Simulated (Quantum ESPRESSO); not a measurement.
A self-consistent single point of MoTe2 (P1, 6 atoms in the cell) with Quantum ESPRESSO.

Level of theory: PBE, SSSP 1.1.2 efficiency (PBE) pseudopotentials (plane waves; Quantum ESPRESSO).

```
MoTe2
1.0
    1.76000    -3.04841     0.00000
    1.76000     3.04841     0.00000
    0.00000     0.00000    13.96000
Te Mo
4 2
Cartesian
  1.76233   1.02388  12.29161
  1.77138  -1.01655   5.23577
  1.79786  -1.02845   1.71768
  1.73394   1.03079   8.65678
  1.72302   0.97203   3.54733
  1.77147  -0.98170  10.43083
```

Reference input (self-consistent single point, DFT, PBE, plane waves, PSlibrary PAW (PBE) pseudopotentials): ecutwfc = 55 Ry; ecutrho = 330 Ry; occupations = smearing; smearing = gauss; degauss = 0.00147 Ry; potentials = {Te: Te.pbe-n-kjpaw_psl.1.0.0.UPF, Mo: Mo.pbe-spn-kjpaw_psl.1.0.0.UPF}; K_POINTS = automatic 5 5 1 0 0 0; conv_thr = 1e-10 Ry; mixing_beta = 0.7. This run's input differs from it in these lines:

```diff
@@ -12,4 +12,4 @@
     ntyp = 2
-    ecutwfc = 55
-    ecutrho = 330
+    ecutwfc = 60
+    ecutrho = 480
     occupations = 'smearing'
@@ -23,4 +23,4 @@
 ATOMIC_SPECIES
-Te   127.6000  Te.pbe-n-kjpaw_psl.1.0.0.UPF
-Mo    95.9500  Mo.pbe-spn-kjpaw_psl.1.0.0.UPF
+Te   127.6000  Te_pbe_v1.uspp.F.UPF
+Mo    95.9500  Mo_ONCV_PBE-1.0.oncvpsp.upf
 ATOMIC_POSITIONS {angstrom}
```

Log, with long lists cut:

```
     Self-consistent Calculation

     iteration #  1     ecut=    60.00 Ry     beta= 0.70

     total energy              =    -379.50576049 Ry
     estimated scf accuracy    <       1.20252101 Ry

     iteration #  2     ecut=    60.00 Ry     beta= 0.70

     total energy              =    -378.42149769 Ry
     estimated scf accuracy    <      18.81683929 Ry

     iteration #  3     ecut=    60.00 Ry     beta= 0.70

     total energy              =    -380.19141621 Ry
     estimated scf accuracy    <       1.93104689 Ry

   [... 14 blocks of this kind left out ...]

     iteration # 18     ecut=    60.00 Ry     beta= 0.70

     total energy              =    -380.36676303 Ry
     estimated scf accuracy    <          8.3E-10 Ry

     iteration # 19     ecut=    60.00 Ry     beta= 0.70
     End of self-consistent calculation

     the Fermi energy is    10.4648 ev

!    total energy              =    -380.36676303 Ry
     estimated scf accuracy    <          2.7E-11 Ry
     smearing contrib. (-TS)   =      -0.00000000 Ry
     internal energy E=F+TS    =    -380.36676303 Ry

     convergence has been achieved in  19 iterations

     Forces acting on atoms (cartesian axes, Ry/au):

     atom    1 type  1   force =     0.00256364    0.00638811   -0.01485422
     atom    2 type  1   force =    -0.01696747   -0.01565738    0.07421862
     atom    3 type  1   force =    -0.01889289   -0.00760369   -0.00645567
     atom    4 type  1   force =     0.01064659    0.00555876   -0.02199865
     atom    5 type  2   force =     0.03584380    0.02387680   -0.06824753
     atom    6 type  2   force =    -0.01319367   -0.01256260    0.03733746

     Total force =     0.125031     Total SCF correction =     0.000019

          total   stress  (Ry/bohr**3)                   (kbar)     P=       52.14
   0.00027019  -0.00005570  -0.00001509           39.75       -8.19       -2.22
  -0.00005570   0.00034945  -0.00001889           -8.19       51.41       -2.78
  -0.00001509  -0.00001889   0.00044375           -2.22       -2.78       65.28

   JOB DONE.
```

The run converged in 19 iterations. Against the reference run the pressure goes from 4.38 to 5.21 GPa, the largest force goes from 2.055 to 2.075 eV/Å and the gap on the mesh goes from 0.518 to 0.488 eV.

The starting cell has typed, rounded lattice constants, without a prior relaxation at this level. Its atoms were displaced at random from the sites of space group no. 194. Spin-orbit coupling is off. With a pressure of about 5 GPa the cell is away from its equilibrium volume at this level. Forces in this geometry exceed 1 eV/Å.

Cost on one core of a shared machine: roughly 2 min.
